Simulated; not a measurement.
A structure of fcc Al (0 0 1) on cubic KTaO3 (0 0 1) (film strained to the substrate, started from cuts of the bulks and a machine-learned relaxation; slabs K3Ta4O11 and Al12, which can lie off the formulas) off equilibrium:

```yaml
crystal:
  lattice:
    - [4.02459, 0.00000, 0.00223]
    - [0.00000, 4.02459, 0.00000]
    - [0.68583, -2.01230, 27.34512]
  atoms:
    - { symbol: K, position: [0.98020, 0.05976, 0.11953] }
    - { symbol: Ta, position: [0.49370, 0.52461, 0.04948] }
    - { symbol: O, position: [0.99132, 0.52413, 0.04821] }
    - { symbol: O, position: [0.49190, 0.02419, 0.04821] }
    - { symbol: O, position: [0.47938, 0.56063, 0.12121] }
    - { symbol: K, position: [0.95536, 0.13409, 0.26818] }
    - { symbol: Ta, position: [0.46768, 0.59748, 0.19496] }
    - { symbol: O, position: [0.96756, 0.59734, 0.19468] }
    - { symbol: O, position: [0.46760, 0.09734, 0.19468] }
    - { symbol: O, position: [0.45527, 0.63422, 0.26845] }
    - { symbol: K, position: [0.92364, 0.20843, 0.41686] }
    - { symbol: Ta, position: [0.44226, 0.67096, 0.34191] }
    - { symbol: O, position: [0.94285, 0.67103, 0.34206] }
    - { symbol: O, position: [0.44309, 0.17106, 0.34212] }
    - { symbol: O, position: [0.42950, 0.70796, 0.41591] }
    - { symbol: Ta, position: [0.40154, 0.74400, 0.48800] }
    - { symbol: O, position: [0.91358, 0.74411, 0.48823] }
    - { symbol: O, position: [0.41133, 0.24472, 0.48943] }
    - { symbol: Al, position: [0.06427, 0.82793, 0.65585] }
    - { symbol: Al, position: [0.55723, 0.32787, 0.65574] }
    - { symbol: Al, position: [0.58756, 0.79271, 0.58541] }
    - { symbol: Al, position: [0.08065, 0.29076, 0.58152] }
    - { symbol: Al, position: [0.03278, 0.90223, 0.80445] }
    - { symbol: Al, position: [0.53261, 0.40208, 0.80415] }
    - { symbol: Al, position: [0.54632, 0.86524, 0.73049] }
    - { symbol: Al, position: [0.04461, 0.36507, 0.73014] }
    - { symbol: Al, position: [0.00786, 0.97573, 0.95146] }
    - { symbol: Al, position: [0.50829, 0.47399, 0.94798] }
    - { symbol: Al, position: [0.52041, 0.93911, 0.87822] }
    - { symbol: Al, position: [0.02036, 0.43910, 0.87820] }
```

Level of theory: PBE (plane waves to 420 eV, PAW). No spin–orbit coupling; the runs are not spin-polarised. Its k-point mesh 8×8×1, Fermi–Dirac width 0.05 eV.

Problem. What forces act on the atoms (eV/Å, in the order given), and what is the pressure?

Solution. 
```json
[
 {"atom": "K1", "Fx": "0.006", "Fy": "0.000", "Fz": "0.185"},
 {"atom": "Ta2", "Fx": "0.047", "Fy": "-0.003", "Fz": "0.972"},
 {"atom": "O3", "Fx": "0.007", "Fy": "0.000", "Fz": "-0.137"},
 {"atom": "O4", "Fx": "-0.016", "Fy": "0.000", "Fz": "-0.140"},
 {"atom": "O5", "Fx": "-0.005", "Fy": "0.002", "Fz": "-0.057"},
 {"atom": "K6", "Fx": "-0.003", "Fy": "0.000", "Fz": "0.035"},
 {"atom": "Ta7", "Fx": "-0.002", "Fy": "0.000", "Fz": "0.496"},
 {"atom": "O8", "Fx": "-0.003", "Fy": "0.000", "Fz": "-0.078"},
 {"atom": "O9", "Fx": "0.000", "Fy": "0.000", "Fz": "-0.077"},
 {"atom": "O10", "Fx": "0.005", "Fy": "0.000", "Fz": "-0.087"},
 {"atom": "K11", "Fx": "0.004", "Fy": "0.000", "Fz": "-0.149"},
 {"atom": "Ta12", "Fx": "-0.049", "Fy": "0.000", "Fz": "-0.254"},
 {"atom": "O13", "Fx": "0.004", "Fy": "0.000", "Fz": "0.062"},
 {"atom": "O14", "Fx": "-0.008", "Fy": "0.000", "Fz": "0.071"},
 {"atom": "O15", "Fx": "0.104", "Fy": "-0.001", "Fz": "0.038"},
 {"atom": "Ta16", "Fx": "-0.496", "Fy": "0.000", "Fz": "-1.112"},
 {"atom": "O17", "Fx": "0.252", "Fy": "0.001", "Fz": "0.226"},
 {"atom": "O18", "Fx": "-0.097", "Fy": "0.000", "Fz": "0.176"},
 {"atom": "Al19", "Fx": "0.006", "Fy": "-0.001", "Fz": "0.200"},
 {"atom": "Al20", "Fx": "-0.036", "Fy": "0.001", "Fz": "0.162"},
 {"atom": "Al21", "Fx": "-0.030", "Fy": "-0.001", "Fz": "0.584"},
 {"atom": "Al22", "Fx": "0.270", "Fy": "0.001", "Fz": "-0.040"},
 {"atom": "Al23", "Fx": "0.018", "Fy": "-0.002", "Fz": "0.143"},
 {"atom": "Al24", "Fx": "-0.023", "Fy": "0.002", "Fz": "0.019"},
 {"atom": "Al25", "Fx": "-0.019", "Fy": "-0.002", "Fz": "-0.109"},
 {"atom": "Al26", "Fx": "0.078", "Fy": "0.002", "Fz": "-0.198"},
 {"atom": "Al27", "Fx": "-0.019", "Fy": "-0.001", "Fz": "0.109"},
 {"atom": "Al28", "Fx": "0.025", "Fy": "0.001", "Fz": "-0.729"},
 {"atom": "Al29", "Fx": "-0.014", "Fy": "-0.001", "Fz": "-0.153"},
 {"atom": "Al30", "Fx": "-0.008", "Fy": "0.001", "Fz": "-0.159"}
]
```

Pressure: 0.15 GPa.
